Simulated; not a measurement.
A computed series for GaN: response to strain

The parent structure is GaN in the zinc blende structure (space group F-43m, No. 216; a = 4.549 Å). Axes: x, y, z lie along the cube axes.

Strains are applied to the cell and any free atomic positions relax; under biaxial strain the out-of-plane vector relaxes too.

Level of theory: PBE (PAW, scalar-relativistic without spin-orbit coupling).

Notes on the quantities. energy relative to the base: free energy F.

```csv
"biaxial strain, plane normal [001], relaxed out of plane (%)",energy relative to the base (meV/atom)
0,0.0
0.5,0.5
1,?
1.5,4.0
2,7.0
2.5,10.8
3,15.4
```

### Question
Fit ΔE = Aε² + Bε³ (ε in %) to the rows shown and predict the withheld row.

### Answer
Least squares on the printed values gives A = 1.83 and B = -0.041 meV/atom (largest residual 0.0 meV/atom); this predicts 1.8 meV/atom, and the run gives 1.8 meV/atom, in agreement.

Whether these cells are dynamically stable was not tested. This is not the structure that GaN has at room temperature and ambient pressure.
